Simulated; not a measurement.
Base system: Ta in the bcc (W type) structure (space group Im-3m, No. 229; a = 3.282 Å). Axes: x, y, z lie along the cube axes.

Level of theory: PBEsol (PAW, without spin-orbit coupling).

Strains are applied to the cell and any free atomic positions relax; under biaxial strain the out-of-plane vector relaxes too; under stress the whole cell relaxes.

One change was made to it. Results:

The shortest interatomic distance decreases by 0.117 Å (2.842 Å → 2.725 Å); the energy goes up by 63 meV/atom.

Name the change that was made.
(A) uniaxial stress, 3 GPa tension along x
(B) uniaxial stress, 1 GPa tension along z
(C) uniaxial stress, 1 GPa tension along x
(D) biaxial strain −4.13 %, plane normal [110], relaxed out of plane
(E) uniaxial strain ε_zz = −1.28 %

D, biaxial strain −4.13 %, plane normal [110], relaxed out of plane. For comparison, the energy relative to the base in the other runs: uniaxial strain ε_zz = −1.28 % gives +2.7 meV/atom; uniaxial stress, 1 GPa tension along x gives +0.3 meV/atom; uniaxial stress, 3 GPa tension along x gives +3.0 meV/atom; uniaxial stress, 1 GPa tension along z gives +0.3 meV/atom.

Without a gap, meshes like the base's 20×20×20 leave anisotropic stresses uncertain by several tenths of a GPa, and small strain energies with them. Beyond what the load breaks, stability against distortions was not tested. All final runs are without spin polarisation.
